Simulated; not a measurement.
**Hypothetical CsCl type CoBi under a change: non-magnetic**

Base system: CoBi in the CsCl type structure (space group Pm-3m, No. 221; a = 3.307 Å; ferromagnetic; a hypothetical phase, not in the database extracts checked).

The change: the non-magnetic state is imposed and the cell is relaxed again.

All numbers come from PBEsol, no SOC. k-mesh 14×14×14 (Γ-centred); smearing 0.05 eV (Fermi–Dirac).

```csv
quantity,base,changed,shift
volume per atom,18.08 Å³,17.58 Å³,-0.493 Å³
lattice parameter a,3.307 Å,3.276 Å,-0.0304 Å
"space group (of the atoms, moments ignored)",Pm-3m (No. 221),Pm-3m (No. 221),–
shortest interatomic distance,2.864 Å,2.837 Å,-0.0263 Å
energy relative to the base (σ→0) (to 0.01 eV only),0.00 eV/atom,+0.04 eV/atom,+0.04 eV/atom
band gap,zero,zero,–
```

Other magnetic orders, which the real material may have, were not ruled out. No phonon test of stability was made. Spin-polarised in the final run: base; the other runs are not. Non-magnetic CoBi has a high density of states at the Fermi level, and in this structure the ferromagnetic state lies lower in energy at this level.
